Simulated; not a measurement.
```
CELL_PARAMETERS angstrom
      5.53194    -0.00021     0.08982
     -0.00100     5.53244     0.06579
     -0.94203    -1.53767    26.15244
ATOMIC_POSITIONS crystal
  Ge 0.08334 0.02370 0.19232
  Si 0.58798 0.52464 0.19368
  Al 0.84507 0.25154 0.03060
  Si 0.30203 0.73925 0.03600
  Ge 0.57508 0.00763 0.08377
  Si 0.08455 0.50352 0.09058
  Si 0.33889 0.26564 0.14103
  Si 0.82212 0.75928 0.13926
  Ge 0.10525 0.07229 0.40421
  Si 0.60608 0.57062 0.40442
  Si 0.84429 0.29366 0.24604
  Si 0.33732 0.77865 0.24554
  Ge 0.59483 0.04746 0.29763
  Si 0.09661 0.54823 0.29958
  Si 0.35405 0.31351 0.35150
  Si 0.84746 0.80604 0.35147
  Si 0.86877 0.34781 0.45790
  Si 0.35135 0.81799 0.45714
  Ge 0.61079 0.09332 0.50462
  Si 0.11026 0.60379 0.51408
  Al 0.42335 0.36883 0.57082
  Si 0.84223 0.87835 0.56705
  Ni 0.15241 0.17440 0.69884
  Ni 0.11645 0.62427 0.60442
  Ni 0.65302 0.65477 0.62677
  Ni 0.66474 0.05305 0.69296
  Ge 0.98890 0.76756 0.68888
  Ge 0.36465 0.97843 0.62322
  Ge 0.89420 0.26049 0.62324
  Ge 0.46405 0.45473 0.69167
  Ni 0.17920 0.21054 0.82514
  Ni 0.18119 0.56870 0.75916
  Ni 0.69171 0.69127 0.75790
  Ni 0.67224 0.07756 0.82975
  Ge 0.99241 0.79627 0.82802
  Ge 0.37451 0.96793 0.76073
  Ge 0.85568 0.28652 0.76143
  Ge 0.49536 0.49856 0.82737
  Ni 0.16324 0.24233 0.95754
  Ni 0.20653 0.60081 0.89632
  Ni 0.69830 0.71800 0.89926
  Ni 0.68658 0.11756 0.95171
  Ge 0.01262 0.83855 0.96592
  Ge 0.36627 0.00119 0.89446
  Ge 0.88815 0.32596 0.89052
  Ge 0.50636 0.50878 0.96736
```

The first 22 atoms are the substrate (Si6Ge2), the rest the film (NiGe).

The numbers are results of PBE (plane waves to 420 eV, PAW), not measurements. Spin–orbit coupling is left out; the runs are not spin-polarised; PBE gaps are too small against experiment. Its k-point mesh 5×5×1, Fermi–Dirac width 0.05 eV.

**Question.** Describe the bonding at the interfaces and give the barriers.

**Answer.** A periodic stack without vacuum, NiGe (0 1 0) on Si0.75Ge0.25, ordered (0 0 1), Al on 1 of 2 substrate sites at each interface (film strained to the substrate, faces as cut): substrate slab Ge5Si15Al2, film Ni12Ge12, surface cells [[0, -1], [1, 0]] and [[1, 0], [0, 1]], film strained by -5.3 and +2.6 %, faces Si/Si and GeNi/GeNi as cut (like faces can put a slab off its formula).
The interface area comes out as 30.6 Å² and the period is 26.18 Å. The gaps between the outermost planes at the two interfaces comes out as 0.88 and 1.66 Å and the Al–Ni contacts across the interfaces within 1.22 times the sum of covalent radii comes out as 4, mean 2.44 Å. The Ge–Si contacts across the interfaces within 1.22 times the sum of covalent radii is 3, mean 2.49 Å, the Ni–Si contacts across the interfaces within 1.22 times the sum of covalent radii comes out as 3, mean 2.33 Å and the Al–Ge contacts across the interfaces within 1.22 times the sum of covalent radii is 2, mean 2.77 Å. The hole barrier (PBE) is 0.04 eV and the electron barrier (PBE) is 0.34 eV.
